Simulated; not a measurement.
Band offsets of ZnO less GaN at a (10-10) junction, both in the wurtzite type on the lattice of ZnO strained by -3 %, plain interfaces, from a 4/4 superlattice relaxed at PBE. Every level ran on that geometry; hybrids on coarser meshes.

Levels used, each named beside its values: PBE (plane waves to 420 eV, PAW); r2SCAN (plane waves to 500 eV, PAW); HSE06 (plane waves to 420 eV, PAW); HSE06 with spin-orbit coupling (plane waves to 420 eV, PAW). Geometries and values that name no level are of the first. Values not marked SOC have no spin–orbit coupling; PBE gaps are too small against experiment. Its k-point mesh 8×5×1, Fermi–Dirac width 0.01 eV. HSE06 ran on meshes of its own (6×4×4, 5×3×1, 5×3×3); its edges and gaps are taken over the mesh and over extra points off it, mostly where PBE has its edges.

```tsv
level	valence offset (eV)	conduction offset (eV)	alignment
PBE	-0.40	-1.51	type II
r2SCAN	-0.49	-1.58	type II
HSE06 edges, PBE line-up	(withheld)	(withheld)	(withheld)
HSE06	(withheld)	(withheld)	–
HSE06+SOC	(withheld)	(withheld)	(withheld)
```

Q: What belongs in the gaps?

A: 
- HSE06 edges, PBE line-up, valence offset (eV): -0.85
- HSE06 edges, PBE line-up, conduction offset (eV): -1.51
- HSE06 edges, PBE line-up, alignment: type II
- HSE06, valence offset (eV): -0.91
- HSE06, conduction offset (eV): -1.57
- HSE06+SOC, valence offset (eV): -0.92
- HSE06+SOC, conduction offset (eV): -1.58
- HSE06+SOC, alignment: type II

Against the last row, PBE's valence offset differs by +0.52 eV and its conduction offset by +0.07 eV (PBE less that row).
